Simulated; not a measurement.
Thickness series in SrO

The reference is SrO in the rock salt structure (space group Fm-3m, No. 225; a = 5.195 Å). Axes: x, y, z lie along the cube axes.

Free-standing slabs (2 atom(s) a layer) normal to the z axis with 15 Å of vacuum; in-plane cell held at bulk.

The values are results of PBE (plane waves to 420 eV, PAW, spin-orbit coupling left out), not measurements.

Notes on the quantities. layer's space group: with vacuum; excess energy per area of both faces: slab less bulk energy over the cell's area: twice a surface energy.

```json
[
 {"change": "base", "layer's space group": "–", "thickness between the outermost nuclei": "–", "excess energy per area of both faces": "–", "band gap": "3.33 eV", "shortest interatomic distance": "2.598 Å"},
 {"change": "1 layer", "layer's space group": "P4/mmm (No. 123)", "thickness between the outermost nuclei": "–", "excess energy per area of both faces": "–", "band gap": "___", "shortest interatomic distance": "2.598 Å"},
 {"change": "2 layers", "layer's space group": "P4/nmm (No. 129)", "thickness between the outermost nuclei": "2.53 Å", "excess energy per area of both faces": "0.95 J/m²", "band gap": "2.14 eV", "shortest interatomic distance": "2.435 Å"},
 {"change": "3 layers", "layer's space group": "P4/mmm (No. 123)", "thickness between the outermost nuclei": "5.12 Å", "excess energy per area of both faces": "___", "band gap": "2.36 eV", "shortest interatomic distance": "2.515 Å"},
 {"change": "4 layers", "layer's space group": "P4/nmm (No. 129)", "thickness between the outermost nuclei": "7.72 Å", "excess energy per area of both faces": "1.01 J/m²", "band gap": "2.42 eV", "shortest interatomic distance": "2.496 Å"},
 {"change": "5 layers", "layer's space group": "P4/mmm (No. 123)", "thickness between the outermost nuclei": "10.32 Å", "excess energy per area of both faces": "1.02 J/m²", "band gap": "2.47 eV", "shortest interatomic distance": "2.501 Å"},
 {"change": "6 layers", "layer's space group": "P4/nmm (No. 129)", "thickness between the outermost nuclei": "12.91 Å", "excess energy per area of both faces": "1.01 J/m²", "band gap": "2.48 eV", "shortest interatomic distance": "2.500 Å"},
 {"change": "7 layers", "layer's space group": "P4/mmm (No. 123)", "thickness between the outermost nuclei": "15.51 Å", "excess energy per area of both faces": "1.01 J/m²", "band gap": "2.50 eV", "shortest interatomic distance": "2.500 Å"}
]
```

Fill in the withheld entries from the trend.


- 1 layer, band gap: 1.74 eV
- 3 layers, excess energy per area of both faces: 1.03 J/m²

The excess energy carries the mismatch between the slab's and the bulk's meshes. Whether these cells are dynamically stable was not tested.

The program is a quantum-chemistry and plane-wave code.
